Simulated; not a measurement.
An unnamed-code run: a single point on InP with a change (P = 30 GPa), its geometry relaxed with r2SCAN; HSE06/PAW in the unnamed code, spin-orbit coupling included.

Input:

Unnamed-code input:
```yaml
crystal:
  lattice:
    - [0, 2.7161300058, 2.7161300058]
    - [2.7161300058, 0, 2.7161300058]
    - [2.7161300058, 2.7161300058, 0]
  atoms:
    - { symbol: P, position: [0.75, 0.75, 0.75], spin: 0 }
    - { symbol: In, position: [0, 0, 0], spin: 0 }
basis: { ecutwfc: 420, ecutrho_ratio: 4, xc_grid: 2, fft_grid_basis: typed }
kpoints: { mp_grid: { grid: [8, 8, 8] } }
hamiltonian:
  xc: hse06
  dispersion: none
  pseudopotentials: { kind: paw }
magnetization: { noncollinear: true, spin_orbit: true }
scf: { occupations: { method: fermi_dirac, width: 0.01 } }
output: { eigenvalues: true, eigenstates: { kpoints: [[0, 0, 0], [-0.5, -0.5, 0], [-0.375, -0.375, 0.25], [-0.375, 0, 0.375]] } }
```

Output (explanatory and most iteration lines left out):

```
Pseudopotential: P, paw_fr, valence charge 5
Pseudopotential: In, paw_fr, valence charge 13
non-collinear run that drives no moment, with spin-orbit …
Crystal: 2 atoms, lattice volume = 40.076 Å³
Basis set: ecut = 420 eV, 749 PW (Γ), exchange–correlation on 54×54×54 points (8 copies of the dense FFT grid, shifted against one another)
Bands: 26, of which v1, the nominal top of the filled ones, is band 18 counted from 1 (17 counted from 0)
Symmetry: 24 space group operations + 24 with time reversal
k-points: 29 of 512 (time reversal used)
Functional: x = pbe(κ = 0.804, μ = 0.2195149727645171), c = pbe(β = 0.06672455060314922), warm-up for x = pbe(κ = 0.804, μ = 0.2195149727645171) + 0.25 (exact …
SCF iter   1: F=—  HF=-6355.264416 eV  |F-HF|=—  |Δ(HF+E_count)|=         —  Δρ=4.48e-2  dr2=1.10e0  dr2_m=0.00e0 (ungated)  ethr=1.00e-1  |M|=0.00e0 ∫|m|=0.00e0 μB  |m|>n=0.0e0 m-floor=0.0e0 τ_xc=0.0e0  β_m=0.30  ⟨swp⟩=4.7  Hψ=2891  notcnv=0
SCF iter   2: F=—  HF=-6355.000273 eV  |F-HF|=—  |Δ(HF+E_count)|=   2.64e-1  Δρ=2.74e-2  dr2=2.75e-1  dr2_m=0.00e0 (ungated)  ethr=6.10e-3  |M|=0.00e0 ∫|m|=0.00e0 μB  |m|>n=0.0e0 m-floor=0.0e0 τ_xc=0.0e0  β_m=0.44  ⟨swp⟩=3.0  Hψ=1644  notcnv=0
SCF 1 stopped early in 5 iterations: F = -6354.966738 eV  dr2 = 9.05e-5
Crystal: 2 atoms, lattice volume = 40.076 Å³
Functional: x = pbe(κ = 0.804, μ = 0.2195149727645171) + 0.25 (exact − pbe) at short range (hse, ω = 0.20786987370883472 Å⁻¹), c = pbe(β = 0.06672455060314922); HSE06 as pw.x's `hse` composes it (authors' and Libxc's form: `xc: wpbeh`)
SCF iter   1: F=—  HF=-6355.708768 eV  |F-HF|=—  |Δ(HF+E_count)|=         —  Δρ=5.46e-3  dr2=7.75e-3  dr2_m=0.00e0 (ungated)  ethr=5.03e-6  |M|=0.00e0 ∫|m|=0.00e0 μB  |m|>n=0.0e0 m-floor=0.0e0 τ_xc=0.0e0  β_m=0.30  ⟨swp⟩=6.2  Hψ=3773  notcnv=0
SCF iter   2: F=—  HF=-6355.706924 eV  |F-HF|=—  |Δ(HF+E_count)|=   1.84e-3  Δρ=2.04e-3  dr2=1.64e-3  dr2_m=0.00e0 (ungated)  ethr=5.03e-6  |M|=0.00e0 ∫|m|=0.00e0 μB  |m|>n=0.0e0 m-floor=0.0e0 τ_xc=0.0e0  β_m=0.65  ⟨swp⟩=4.0  Hψ=2444  notcnv=0
SCF 2 stopped early in 5 iterations: F = -6355.710599 eV  dr2 = 1.01e-6
Crystal: 2 atoms, lattice volume = 40.076 Å³
SCF iter   1: F=—  HF=-6355.710527 eV  |F-HF|=—  |Δ(HF+E_count)|=         —  Δρ=2.23e-5  dr2=1.48e-7  dr2_m=0.00e0 (ungated)  ethr=1.98e-7  |M|=0.00e0 ∫|m|=0.00e0 μB  |m|>n=0.0e0 m-floor=0.0e0 τ_xc=0.0e0  β_m=0.30  ⟨swp⟩=5.0  Hψ=1893  notcnv=0
SCF iter   2: F=-6355.710527 eV  HF=-6355.710527 eV  |F-HF|=1.89e-8  |Δ(HF+E_count)|=   1.27e-7  Δρ=1.33e-5  dr2=5.65e-8  dr2_m=0.00e0 (ungated)  ethr=7.45e-10  |M|=0.00e0 ∫|m|=0.00e0 μB  |m|>n=0.0e0 m-floor=0.0e0 τ_xc=0.0e0  ⟨swp⟩=4.2  Hψ=2188  notcnv=0
SCF 3 converged in 2 iterations: F = -6355.710527 eV  dr2 = 5.65e-8
Magnetization: |M| = 0.0000 μB,  M = (+0.0000, +0.0000, +0.0000) μB
Absolute magnetization: 0.0000 μB (∫|m|)
Free energy (F): -6355.710528 eV
Internal energy: -6355.710528 eV  (E = F + TS)
E sigma→0 (E₀):  -6355.710528 eV
Fermi energy:    10.842791 eV
```

Some levels are single points on a geometry relaxed with another level. The hybrid gap comes from the SCF mesh plus the semilocal run's edge points and a few special points and is an upper bound. Each relaxation kept the symmetry of its starting cell; stability was not tested. The cell may lie outside the range where this phase exists.
